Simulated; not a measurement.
A structure of Ru 8H (hcccccch) (a stacking that need not occur in nature) off equilibrium:

```
CELL_PARAMETERS angstrom
      2.69534     0.00000     0.00000
     -1.34767     2.33423     0.00000
      0.00000     0.00000    17.60590
ATOMIC_POSITIONS crystal
  Ru 0.00000 0.00000 0.00000
  Ru 0.66667 0.33333 0.12500
  Ru 0.33333 0.66667 0.25000
  Ru 0.00000 0.00000 0.37500
  Ru 0.66667 0.33333 0.50000
  Ru 0.33333 0.66667 0.62500
  Ru 0.00000 0.00000 0.75000
  Ru 0.66667 0.33333 0.87500
```

Computed with PBE (plane waves to 420 eV, PAW). Scalar-relativistic, without spin–orbit coupling; the runs are not spin-polarised. Its k-point mesh 27×27×6, Fermi–Dirac width 0.1 eV.

**Question.** What forces act on the atoms (eV/Å, in the order given), and what is the pressure?

**Answer.** 
```json
[
 {"atom": "Ru1", "Fx": "0.000", "Fy": "0.000", "Fz": "-0.419"},
 {"atom": "Ru2", "Fx": "0.000", "Fy": "0.000", "Fz": "-0.338"},
 {"atom": "Ru3", "Fx": "0.000", "Fy": "0.000", "Fz": "0.110"},
 {"atom": "Ru4", "Fx": "0.000", "Fy": "0.000", "Fz": "-0.022"},
 {"atom": "Ru5", "Fx": "0.000", "Fy": "0.000", "Fz": "0.022"},
 {"atom": "Ru6", "Fx": "0.000", "Fy": "0.000", "Fz": "-0.110"},
 {"atom": "Ru7", "Fx": "0.000", "Fy": "0.000", "Fz": "0.338"},
 {"atom": "Ru8", "Fx": "0.000", "Fy": "0.000", "Fz": "0.419"}
]
```

Pressure: -0.34 GPa.
